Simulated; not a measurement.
Si in the diamond structure, held in plane at the (110) lattices named and relaxed along the normal at PBE; tensile side. Strains are along the shorter in-plane axis, against cubic Si with a = 5.47 Å; the rows Si +1 % to Si +3 % were stretched from a relaxed cell slightly off cubic, so their strains differ a little from their names. Left out are strains over 5 %, unequal in-plane strains and gaps under 0.1 eV.

Methods: PBE (plane waves to 420 eV, PAW); HSE06 (plane waves to 420 eV, PAW). Geometries and values that name no level are of the first. Spin–orbit coupling is left out; PBE gaps are too small against experiment. HSE06 ran on meshes of its own (5×4×5); its edges and gaps are taken over the mesh and over extra points off it, mostly where PBE has its edges.

```csv
in-plane lattice of,in-plane strain (%),HSE06 gap (eV)
Si +1 %,1.030,1.10
Si +2 %,2.030,withheld
Si +3 %,3.030,0.97
MgS,4.170,0.90
AlAs,4.740,0.86
ZnSe,4.810,0.85
```

**Question.** Fit y = a + b x to the rows shown by least squares, with x the second column and y the third, and predict the withheld row.

**Answer.** The fit gives a = 1.168 and b = -0.0652, with a root-mean-square miss of 0.003 on the rows shown. At x = 2.030 it predicts 1.04; the run gives 1.03, a miss of +0.01.
